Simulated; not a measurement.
Data:

```xyz
3
Lattice="0.0000 3.2070 3.1752 3.2070 0.0000 3.1752 3.2070 3.2070 0.0000" Properties=species:S:1:pos:R:3 pbc="T T T"
Mg     4.8105     4.8105     4.7628
Mg     1.6035     1.6035     1.5876
Ge     0.0000     0.0000     0.0000
```

These are r2SCAN with spin-orbit coupling, rigid bands (plane waves, PAW) values and carry that method's errors. Condition of this run: biaxial stress xx = yy = -1 GPa (compression positive) (the target of the relaxation). Geometry: cell and atoms relaxed with r2SCAN, then loaded as said.

Q: What conductivity effective mass do dilute electrons have at 300 K?

A: 0.24 (x), 0.24 (y), 0.38 (z) mₑ.

Q: Predict the hole conductivity mass (n e² τ/σ) at 300 K, by direction if it differs.

A: 0.45 (x), 0.45 (y), 0.42 (z) mₑ.

Q: And the band gap?

A: 0.34 eV at this level; semilocal functionals usually fall short of the measured gap.

Rigid bands, one relaxation time for all states, no polarons.
